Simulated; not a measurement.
We look at the energy of one form of BC3 over another. The value is E(A) − E(B), in meV per atom.

A: BC3 (P3₂21), 24 atoms in the cell; this is a structure built by hand that this text hasn't matched to a measured one, k-point mesh 8×8×4 on the run's own vectors.
```xyz
24
Lattice="5.1602 0.0000 0.0000 -2.5801 4.4688 0.0000 0.0000 0.0000 9.8202" Properties=species:S:1:pos:R:3 pbc="T T T"
B      2.1033     0.6641    -0.0078
C      2.1038     2.2249     0.0051
B      2.1036     2.3153     3.2656
C      3.4550     1.5345     3.2786
B      3.5334     1.4894     6.5390
C      2.1815     0.7095     6.5520
C      0.8749     2.9344    -0.0051
C      0.8751     4.3534    -0.0077
C      3.4552     0.1155     3.2811
C      2.1038     3.8747     3.2761
C      2.3037     3.7594     6.5441
B      0.9533     2.9794     6.5547
C      4.6839     0.5941    -0.0027
B     -0.4765     2.1535     0.0078
C     -0.4763     2.2440     3.2683
C      0.7525     1.5343     3.2657
C      0.9525     1.4188     6.5545
C     -0.2764     0.7095     6.5495
C      3.3326     2.9346     0.0077
C     -1.8275     4.3535     9.8229
C      0.7526     0.1154     3.2707
B     -0.4768     3.8047     3.2813
C     -0.3986     3.7593     6.5417
C     -1.6276     3.0501     6.5391
```

B: BC3 (P6/mmm), 8 atoms in the cell; this is a structure built by hand that this text hasn't matched to a measured one, k-point mesh 10×12×12 on the run's own vectors.
```xyz
8
Lattice="0.0000 0.0000 3.6811 5.1583 0.0000 0.0000 -2.5791 4.4672 0.0000" Properties=species:S:1:pos:R:3 pbc="T T T"
B      2.5791     1.4891     0.0000
C      2.5791     3.0486     0.0000
C      1.3506     3.7579     0.0000
C      3.9298     0.7093     0.0000
C      0.0000     1.4186     0.0000
B      0.0000     2.9781     0.0000
C     -1.3506     3.7579     0.0000
C      1.2285     0.7093     0.0000
```

All numbers come from an electronic-structure code, plane waves with PAW, the program's default PAW set, cutoff 420 eV, 500 eV for r2SCAN. The structures are at rest with PBE+D3(BJ); other levels are single points on them. HSE06 runs on coarser k-point meshes, mended by the PBE difference between the two meshes. Neutral cells; Fermi-Dirac smearing of at most 0.05 eV in the solids, energies taken to zero width. The lattices are those relaxed with PBE+D3(BJ), so at other levels the solids can be strained, which adds to the spread. Larger cells are relaxed from a start prepared with the learned potential CHGNet, on a coarser mesh till forces fall under 0.03 eV/Å, which some starts already meet. A dispersion term (D3(BJ), or D4 for r2SCAN) was computed beside these levels and is taken off wherever the name lacks it. Nuclei at rest; no vibrational terms. Cells are rest points, which needn't be minima: B's flat layers sit straight above one another, and symmetry keeps them from sliding. Both forms have partly filled levels with PBE and none with HSE06, but the coarser HSE06 meshes skip the zone-edge point M, so this alone doesn't show that HSE06 opens a gap.

Levels: PBE, PBE+D3(BJ), r2SCAN, r2SCAN+D4, HSE06, HSE06+D3(BJ).

### Question
Do the levels agree on which is lower?

### Answer
too close to call: PBE (4), HSE06 (1); BC3 (P3₂21) (A): PBE+D3(BJ) (-17), r2SCAN (-10), r2SCAN+D4 (-17), HSE06+D3(BJ) (-18) (values in meV/atom; within 4 meV/atom of zero counts as too close to call). The levels span 22 meV/atom, from HSE06+D3(BJ) (-18) to PBE (4).
